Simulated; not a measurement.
Consider interstitial H in K2GeF6 (P6_3mc), charge state +1. Computed with PBE, PAW (plane waves to 420 eV).

72-site cell at the relaxed PBE lattice, the Γ point alone, smearing 0.01 eV, spin-restricted, no finite-size correction. No zero-point or tunnelling terms. The charge state is imposed; whether it is stable for some Fermi level was not computed. Sites that were not tried may lie lower.

Barriers: single points on a 2×2×2 k-point mesh shifted by half a step along c at the bands' geometries.

Relaxed starting cell (atoms counted from 1):

```
K16F48Ge8H
1.0
   11.73506     0.00000     0.00000
   -5.86753    10.16286     0.00000
    0.00000     0.00000     9.59609
K Ge F H
16 8 48 1
Cartesian
 -0.01212  -0.15731   0.87759
 -3.00901   5.16766   0.85042
  5.93228  -0.05540   0.89798
  3.03948   5.12420   0.94786
 -0.16123  -0.23101   5.72250
 -2.97801   5.10237   5.71984
  5.96280  -0.00971   5.76539
  2.97534   5.27408   5.67734
  3.21728   1.57218   3.39425
 -0.05514   6.91873   3.66510
  8.70762   1.65095   3.67533
  5.91213   6.75004   3.52316
 -0.09835   3.49680   8.37340
 -2.95803   8.45830   8.35258
  5.88543   3.39898   8.33909
  2.91724   8.44258   8.42720
  2.85494   1.76809   7.19140
 -0.02946   6.83385   7.30317
  8.80944   1.68047   7.33749
  5.85599   6.75528   7.27493
  0.07792   3.43770   2.62999
 -2.92210   8.44727   2.42185
  5.95588   3.38937   2.42617
  2.94687   8.45890   2.51005
  1.46164   2.86820   6.15410
 -1.28527   7.68346   6.25918
  7.57066   2.45271   6.21721
  4.53822   7.51833   6.24744
 -0.97030   2.09738   2.04380
 -4.18127   7.68207   1.32609
  4.79013   2.56034   1.26174
  1.66674   7.60147   1.51318
  2.54830   0.47249   5.96848
 -0.12950   5.38015   6.19055
  8.77051   0.17064   6.29022
  5.79887   5.27288   6.20025
  1.45739   2.70122   1.71684
 -1.60324   7.67314   1.41951
  7.35636   2.71816   1.46466
  4.24159   7.73801   1.41823
  4.05713   2.51465   6.06483
  1.28374   7.53560   6.22967
 10.14812   2.33859   6.26435
  7.11289   7.49030   6.15358
 -0.31235   4.55878   1.27481
 -2.87630   9.90348   1.29352
  5.93496   4.86905   1.34238
  2.83633   9.89268   1.38070
 -1.27789   4.06897   3.63627
 -4.27012   9.24710   3.36252
  4.52131   4.08114   3.33317
  1.62677   9.20162   3.54449
  1.47007   1.12797   8.15997
 -1.37614   6.11035   8.30837
  7.42332   0.99730   8.32105
  4.56111   6.01848   8.33467
  0.54225   2.17485   4.16576
 -2.95567   6.95857   3.48576
  5.94478   1.86611   3.45750
  3.07289   6.98677   3.57898
  4.13411   0.83152   8.04780
  1.26065   5.99018   8.29215
 10.06702   0.90081   8.40543
  7.20188   5.98452   8.24025
  1.25476   4.56591   3.41593
 -1.62831   9.23834   3.46174
  7.14833   4.21647   3.53660
  4.26248   9.32242   3.45781
  2.93698   3.23692   8.23440
  0.05370   8.33442   8.34948
  8.84993   3.22795   8.31835
  5.91083   8.29221   8.27497
  0.96334   2.56405   5.15914
```
Cell charge +1.

End state 1 differs by these moves (Å; atoms that move under 0.15 Å are left out):

```json
[
 {"atom": "1", "element": "K", "Δx": "0.03", "Δy": "0.15", "Δz": "0.11"},
 {"atom": "5", "element": "K", "Δx": "0.15", "Δy": "-0.15", "Δz": "-0.17"},
 {"atom": "7", "element": "K", "Δx": "-0.16", "Δy": "-0.03", "Δz": "-0.10"},
 {"atom": "9", "element": "K", "Δx": "-0.27", "Δy": "0.12", "Δz": "0.10"},
 {"atom": "11", "element": "K", "Δx": "0.10", "Δy": "0.03", "Δz": "-0.22"},
 {"atom": "13", "element": "K", "Δx": "0.15", "Δy": "0.17", "Δz": "0.38"},
 {"atom": "15", "element": "K", "Δx": "-0.12", "Δy": "-0.01", "Δz": "0.09"},
 {"atom": "17", "element": "Ge", "Δx": "-0.10", "Δy": "-0.04", "Δz": "0.10"},
 {"atom": "25", "element": "F", "Δx": "-0.22", "Δy": "-0.31", "Δz": "0.22"},
 {"atom": "27", "element": "F", "Δx": "0.45", "Δy": "0.05", "Δz": "-0.20"},
 {"atom": "28", "element": "F", "Δx": "0.04", "Δy": "-0.14", "Δz": "-0.08"},
 {"atom": "29", "element": "F", "Δx": "-0.27", "Δy": "0.58", "Δz": "-0.58"},
 {"atom": "31", "element": "F", "Δx": "-0.17", "Δy": "0.00", "Δz": "0.12"},
 {"atom": "33", "element": "F", "Δx": "0.02", "Δy": "-0.17", "Δz": "0.21"},
 {"atom": "35", "element": "F", "Δx": "0.29", "Δy": "0.06", "Δz": "0.00"},
 {"atom": "36", "element": "F", "Δx": "0.06", "Δy": "-0.14", "Δz": "0.07"},
 {"atom": "37", "element": "F", "Δx": "-0.12", "Δy": "0.08", "Δz": "-0.23"},
 {"atom": "39", "element": "F", "Δx": "-0.17", "Δy": "-0.11", "Δz": "-0.08"},
 {"atom": "41", "element": "F", "Δx": "-0.24", "Δy": "0.00", "Δz": "-0.02"},
 {"atom": "43", "element": "F", "Δx": "0.50", "Δy": "0.05", "Δz": "-0.12"},
 {"atom": "45", "element": "F", "Δx": "0.28", "Δy": "0.39", "Δz": "0.31"},
 {"atom": "53", "element": "F", "Δx": "0.09", "Δy": "-0.14", "Δz": "0.26"},
 {"atom": "55", "element": "F", "Δx": "0.05", "Δy": "0.11", "Δz": "-0.12"},
 {"atom": "57", "element": "F", "Δx": "-0.47", "Δy": "-0.34", "Δz": "-0.64"},
 {"atom": "61", "element": "F", "Δx": "0.07", "Δy": "0.13", "Δz": "0.04"},
 {"atom": "63", "element": "F", "Δx": "0.13", "Δy": "0.10", "Δz": "0.00"},
 {"atom": "65", "element": "F", "Δx": "0.05", "Δy": "-0.40", "Δz": "0.24"},
 {"atom": "71", "element": "F", "Δx": "0.23", "Δy": "0.06", "Δz": "-0.16"},
 {"atom": "73", "element": "H", "Δx": "-1.02", "Δy": "-0.11", "Δz": "1.08"}
]
```

**Question.** Predict the forward and backward barriers to end state 1 from PBE, PAW.

**Answer.** forward 0.25 eV, backward 0.13 eV; at the saddle point atom 73 has neighbours F at 0.96, F at 1.87, F at 2.04 Å. The saddle point's order was not checked.
